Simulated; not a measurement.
Starting geometry of a relaxation of a model of amorphous tellurium (Te84), as a machine-learned potential (CHGNet) and a short ab initio anneal left it, thermal displacements included (the thermostat lags, so the frame can be far hotter than the set 300 K). It is a model cell: composition and starting density were chosen by hand, and all elements were melted together.

```xyz
84
Lattice="14.6188 0.0000 0.0000 0.0000 14.6188 0.0000 0.0000 0.0000 14.6188" Properties=species:S:1:pos:R:3 pbc="T T T"
Te     4.8913    11.9895     1.7504
Te     2.0102     2.3846    14.2008
Te     5.7077     8.8398    13.4427
Te     1.8971    12.4845     8.6779
Te     8.7679    10.5838     2.1347
Te    12.4322     2.0926    12.6028
Te    13.6211     3.7635     6.4081
Te    11.3176    12.5519    14.5683
Te     3.9829     0.0627     3.0877
Te    14.3125     9.6389     1.6588
Te    14.0450    14.0606    13.5021
Te     6.1252     1.3259     1.0858
Te    13.9266     4.2011     3.5570
Te    12.1320    10.0982     5.2349
Te     8.8470     6.6212    14.3972
Te     0.0138    12.0059     6.1022
Te     7.1975    11.7532    14.5077
Te     8.4618     3.3859     2.5713
Te     4.8552     2.2244     5.0264
Te     3.6940     9.2758     9.4967
Te     6.0266     0.4928     8.4940
Te    12.2752     1.8899     8.7292
Te     3.0387    12.9026    11.1712
Te    11.1872     2.7204     0.4463
Te    11.1044    12.3787     2.7204
Te    12.8585     5.4637    14.3735
Te    11.9184    12.8738     6.9917
Te    13.4438     7.8771     4.1385
Te     7.3010    12.8548     4.0073
Te     5.4226     9.7161     3.5867
Te     9.3289     0.6709     1.1027
Te    10.6302     9.2472    11.3612
Te     8.2477     3.7008    12.8791
Te     7.5613     9.2335     6.5194
Te     1.8827     7.7602     7.6576
Te     3.6222     4.6190    14.4358
Te     1.4151     1.6428     3.1340
Te     5.1712     3.9724     1.9117
Te     8.1171    12.2245     6.4609
Te     4.6814     3.9799     7.4794
Te    11.6911     9.3346     0.1782
Te     9.0228     3.5132     6.6049
Te     2.1951    13.4329     0.0793
Te     5.4753     6.6506     4.0669
Te     6.1780     6.4280     7.0616
Te     9.8606     1.8025     4.6169
Te     8.5396     5.7069     4.3322
Te     2.9218     1.8347     8.9155
Te     8.8240    11.4558    11.1407
Te     3.0429     9.4558    12.9712
Te     2.3558     3.3898     5.2083
Te     2.5001     9.4979     5.3536
Te     1.3638    11.5732     3.1126
Te    13.5013     6.8160     7.3094
Te    13.9282    14.0442     3.2325
Te     5.6487    12.3902     8.3920
Te     6.0152    12.2078    11.4123
Te    12.7342     0.7356     5.2364
Te     6.1229     7.8254    10.0680
Te     0.1168     0.5744     7.8638
Te     7.3314     1.0642    11.7836
Te     0.3762    10.8980    13.9496
Te    11.9080     4.2889    10.2550
Te     9.8890    14.3694    10.7537
Te     1.3384     7.2754    12.6628
Te     5.1915     5.8030    11.7776
Te     0.2116     3.8361    11.5906
Te    13.8472    12.3654    10.4182
Te     1.5450     0.6699    11.4410
Te     4.8275     0.8584    13.3702
Te     9.9599     8.2042     4.8567
Te     2.8206    12.9069     5.5314
Te     4.0848     8.4957     1.4172
Te     2.5898     6.8325     4.3121
Te     6.9967     4.1317    10.4755
Te     8.9278     0.8660     8.1255
Te     9.7401     6.6255    11.7030
Te    13.9080     9.7132    11.4393
Te    12.8690    10.3786     8.1923
Te    14.2988     6.7329     9.8698
Te    10.9043     6.6576     1.6326
Te     1.8853     4.4752     9.1981
Te     0.3846     6.0295     1.1925
Te    10.1491     5.7530     8.6424
```

All values below come from PBE, scalar-relativistic without spin-orbit coupling, PAW (unnamed code default set, large-core Te) (plane waves to 420 eV). Sampling: the zone centre alone; Fermi-Dirac width 0.05 eV; no spin polarisation. One k-point is coarse where levels lie close to the Fermi energy, as here: forces can move by some tenths of an eV/Å on a denser mesh. The cell is held.

Bonds are counted up to Te-Te 3.31 Å.

Task: What does the relaxation do?

Result: The energy falls by 118 meV/atom in 57 steps, and the largest force component goes from 1.23 to 0.024 eV/Å. The run converged. Stress components of up to 0.3 GPa stay. Mean coordination at one set of cut-offs (metal atoms count anions alone where O, N, F or Cl are present): Te 3.10 to 2.98.

Task: Which 12 atoms move most, and how (Å, apart from the cell's own change and a common shift)?

Result: 
```json
[
 {"atom": "Te7", "dx": "1.75", "dy": "1.38", "dz": "1.41"},
 {"atom": "Te63", "dx": "0.08", "dy": "0.55", "dz": "-2.22"},
 {"atom": "Te75", "dx": "-1.76", "dy": "-1.26", "dz": "0.71"},
 {"atom": "Te82", "dx": "-0.58", "dy": "1.42", "dz": "1.38"},
 {"atom": "Te80", "dx": "0.10", "dy": "1.74", "dz": "0.99"},
 {"atom": "Te61", "dx": "-0.13", "dy": "-1.89", "dz": "0.40"},
 {"atom": "Te43", "dx": "0.19", "dy": "-0.66", "dz": "1.60"},
 {"atom": "Te49", "dx": "0.27", "dy": "-0.59", "dz": "-1.61"},
 {"atom": "Te78", "dx": "-0.84", "dy": "1.16", "dz": "0.71"},
 {"atom": "Te35", "dx": "0.12", "dy": "1.54", "dz": "-0.05"},
 {"atom": "Te52", "dx": "1.34", "dy": "0.14", "dz": "0.05"},
 {"atom": "Te33", "dx": "-0.61", "dy": "-1.12", "dz": "-0.31"}
]
```
